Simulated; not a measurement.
Zn on the Se site + Se on the Zn site in zinc-blende ZnSe (start: the Se site; Zn 2.48 Å away; 64-site cell, 2×2×2 shifted sampling), charge +1. These are PBE, PAW (plane waves to 420 eV) values and carry that method's errors.

```
Quantity                                           Value
---------------------------------------  ---------------
total energy of the defect cell          -281267.3483 eV
total energy of the perfect cell         -281265.1767 eV
valence-band maximum on the cell's zero         6.305 eV
image correction with alignment                 0.122 eV
Fermi level above the maximum                    0.20 eV
```

**Question.** Work out the formation energy.

**Answer.** E_f = E(defect) − E(perfect) − Σ n μ + q (E_VBM + E_F) + E_corr = -2.172 − (0.000) + (6.505) + (0.122) = 4.45 eV.
